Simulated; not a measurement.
Consider the following.

Host crystal: monolayer 1H MoS2, with a band gap (PBE, scalar-relativistic without spin-orbit coupling).

End structure of SiH3 on monolayer 1H MoS2, one in a 3x3 cell, started at the site 'top S':

```yaml
crystal:
  lattice:
    - [9.55396, 0.00000, 0.00000]
    - [-4.77698, 8.27397, 0.00000]
    - [0.00000, 0.00000, 22.50000]
  atoms:
    - { symbol: Mo, position: [0.10762, 0.22514, 0.50049] }
    - { symbol: Mo, position: [0.11035, 0.55490, 0.50031] }
    - { symbol: Mo, position: [0.10760, 0.88187, 0.50049] }
    - { symbol: Mo, position: [0.45086, 0.22513, 0.50049] }
    - { symbol: Mo, position: [0.44444, 0.55556, 0.50000] }
    - { symbol: Mo, position: [0.44444, 0.88830, 0.50000] }
    - { symbol: Mo, position: [0.77788, 0.22239, 0.50031] }
    - { symbol: Mo, position: [0.77784, 0.55486, 0.50031] }
    - { symbol: Mo, position: [0.77720, 0.88829, 0.50000] }
    - { symbol: S, position: [0.22203, 0.11071, 0.56666] }
    - { symbol: S, position: [0.22271, 0.44632, 0.56943] }
    - { symbol: S, position: [0.22271, 0.77583, 0.56945] }
    - { symbol: S, position: [0.55695, 0.11004, 0.56943] }
    - { symbol: S, position: [0.55691, 0.44628, 0.56945] }
    - { symbol: S, position: [0.55536, 0.77739, 0.56909] }
    - { symbol: S, position: [0.88646, 0.11003, 0.56945] }
    - { symbol: S, position: [0.88869, 0.44405, 0.56954] }
    - { symbol: S, position: [0.88642, 0.77579, 0.56943] }
    - { symbol: S, position: [0.22203, 0.11071, 0.43330] }
    - { symbol: S, position: [0.22170, 0.44468, 0.43084] }
    - { symbol: S, position: [0.22170, 0.77645, 0.43084] }
    - { symbol: S, position: [0.55632, 0.11105, 0.43084] }
    - { symbol: S, position: [0.55629, 0.44465, 0.43084] }
    - { symbol: S, position: [0.55536, 0.77739, 0.43081] }
    - { symbol: S, position: [0.88809, 0.11104, 0.43084] }
    - { symbol: S, position: [0.88869, 0.44405, 0.43098] }
    - { symbol: S, position: [0.88807, 0.77642, 0.43084] }
    - { symbol: Si, position: [0.22207, 0.11090, 0.66476] }
    - { symbol: H, position: [0.39506, 0.19456, 0.68255] }
    - { symbol: H, position: [0.13845, 0.20031, 0.68251] }
    - { symbol: H, position: [0.13270, 0.93795, 0.68260] }
```

Slab: 31 atoms; k 2x2x1, smearing 0.01 eV, dipole-corrected; single point; no symmetry held, on the structure that PBE left; spin-polarised, no spin-orbit, no U, no dispersion correction. The starting moment vanished. The program's check for a lower electronic state was not made. At the end it is bonded to S. In PBE it is, or lies within 0.03 eV of, the lowest of the starts that converged; the order may differ at this level.

A negative adsorption energy means that the adsorbate is more stable on the surface than in its reference.

**Question.** What is the computed adsorption energy against SiH4(g) − ½ H2(g) at the same level (r2SCAN, at the PBE geometry and the start's symmetry run with an electronic-structure code)?

**Answer.** 1.21 eV

**Question.** What is the computed change of the step from the bottom to the top vacuum level, against the clean slab (r2SCAN, at the PBE geometry and the start's symmetry)?

**Answer.** -1.05 eV
